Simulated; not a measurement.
```yaml
crystal:
  lattice:
    - [5.21062, 0.00000, 0.00000]
    - [2.60531, 4.51253, 0.00000]
    - [2.60531, -1.50418, 4.56218]
  atoms:
    - { symbol: Li, position: [0.58747, 0.70626, 0.11879] }
    - { symbol: Li, position: [0.58747, 0.20626, 0.61879] }
    - { symbol: Ta, position: [0.02483, 0.98759, 0.96276] }
    - { symbol: Ta, position: [0.02483, 0.48759, 0.46276] }
    - { symbol: O, position: [0.87247, 0.86613, 0.75586] }
    - { symbol: O, position: [0.11027, 0.26141, 0.75586] }
    - { symbol: O, position: [0.50555, 0.62833, 0.75586] }
    - { symbol: O, position: [0.50555, 0.36613, 0.25586] }
    - { symbol: O, position: [0.11027, 0.12833, 0.25586] }
    - { symbol: O, position: [0.87247, 0.76141, 0.25586] }
```

No spin polarisation.

All numbers come from r2SCAN (PAW, no spin-orbit coupling). Γ-centred 8×8×8 mesh, Fermi–Dirac width 0.05 eV.

Question: Estimate the space group.

Answer: R3c (No. 161).

Question: What is the computed pressure (mean of the normal stresses, compression positive)?

Answer: -22.1 kbar.

The cells carry an imposed strain or load. Stability against distortions was not tested. The cell was made from LiTaO3 (space group R3c, No. 161) by this change: biaxial strain +1.44 %, plane normal [001], relaxed out of plane.
